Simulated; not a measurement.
## Step by step: formation energy of the neutral O_N + V_Al in AlN (wurtzite, P6₃mc)

We look at the formation energy of the neutral O_N + V_Al in AlN (wurtzite, P6₃mc). Reaction: 36 AlN (wurtzite) + 1/2 O2 (gas) → cell A + Al (fcc) + 1/2 N2 (gas).

A: a supercell of 72 sites of AlN (wurtzite, P6₃mc) with one empty Al site amid 3 N and the O; O on a N site (3 Al at 1.84–1.85 Å); the closest two of these centres are 2.2 Å apart; spin state with PBE: parallel moments, net moment 2.0 μB a cell.

Method: PAW, neutral cells at 0 K with nuclei at rest, on structures from PBE. The program runs with its default PAW set. Other levels take these structures. The lattices are those relaxed with PBE, so at other levels the solids can be strained, which adds to the spread. Larger cells are relaxed from a start prepared with the learned potential CHGNet, on a coarser mesh till forces fall under 0.03 eV/Å, which some starts already meet. A dispersion term (D3(BJ), or D4 for r2SCAN) was computed beside these levels and is taken off wherever the name lacks it. No search over spin orders was made beyond those shown. Mesh and cell size may move defect energies by 0.1 eV or more. The value holds for the elements as reservoirs. Al metal and N2 gas can't both be in equilibrium with AlN, so it is a reference value and not that of Al-rich or N-rich growth; other chemical potentials shift it.

Total energies of the cells in eV, at zero smearing width. They compare only within one column; the weights balance every element.

| cell | atoms | weight | PBE | r2SCAN+D4 |
|---|---|---|---|---|
| A: AlN:O_N + V_Al | 71 | +1 | -32912.40322 | -33069.23842 |
| Al (fcc) | 1 | +1 | -537.50370 | -540.52430 |
| AlN (wurtzite) | 72 | −1 | -33273.14154 | -33433.34890 |
| N2 (gas) | 2 | +1/2 | -768.02626 | -769.62015 |
| O2 (gas) | 2 | −1/2 | -1129.93688 | -1131.96199 |

PBE: (-32912.40322) + (-537.50370) − (-33273.14154) + 1/2 × (-768.02626) − 1/2 × (-1129.93688) = 4.190 eV.

r2SCAN+D4: (-33069.23842) + (-540.52430) − (-33433.34890) + 1/2 × (-769.62015) − 1/2 × (-1131.96199) = 4.757 eV.
